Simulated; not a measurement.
Starting structure for C on the 1x1 (111) surface of fcc Ag, one in a 2x2 cell, started at the site 'hollow Ag-Ag-Ag over Ag at depth 2.4 Å'.

```
CELL_PARAMETERS angstrom
      5.86677     0.00000     0.00000
     -2.93338     5.08077     0.00000
      0.00000     0.00000    26.50000
ATOMIC_POSITIONS crystal
  Ag 0.16667 0.33333 0.36572
  Ag 0.16667 0.83333 0.36572
  Ag 0.66667 0.33333 0.36572
  Ag 0.66667 0.83333 0.36572
  Ag 0.33333 0.16667 0.45551
  Ag 0.33333 0.66667 0.45551
  Ag 0.83333 0.16667 0.45551
  Ag 0.83333 0.66667 0.45551
  Ag 0.00000 0.00000 0.54449
  Ag 0.00000 0.50000 0.54449
  Ag 0.50000 0.00000 0.54449
  Ag 0.50000 0.50000 0.54449
  Ag 0.16667 0.33333 0.63428
  Ag 0.16667 0.83333 0.63428
  Ag 0.66667 0.33333 0.63428
  Ag 0.66667 0.83333 0.63428
  C  0.00000 0.00000 0.69164
```

Computed with PBE (plane waves to 420 eV, PAW).

Slab: 17 atoms, 7.1 Å thick at the start under the adsorbate (thin: gaps and levels are the slab's own); k 6x6x1, smearing 0.1 eV, dipole-corrected; 8 atoms held, the rest relaxed; held to the start's symmetry, so lower structures may exist; spin-polarised, no spin-orbit, no U, no dispersion correction. Held atoms (counted from 1): 1, 2, 3, 4, 5, 6, 7, 8.

Task: Which atoms move most when this structure relaxes, how far, and what energy is gained?

Result: the energy falls by 0.52 eV. The run ends with a moment of 0.0 μB a cell. At the end it is bonded to 3 Ag. In PBE this state lies 0.08 eV over the lowest of the starts that converged ('bridge Ag-Ag (span 2.9 Å)'). Moves over a fifth of the largest (Å, atoms counted from 1):

```tsv
atom	Δx	Δy	Δz
C17	0.00	0.00	-0.44
```

Path of the relaxation:

```csv
step,E − E_final (eV),largest force component (eV/Å)
1,0.524,2.056
2,0.157,1.358
3,0.015,0.329
4,0.006,0.172
5,0.000,0.018
6,0.000,0.018
```
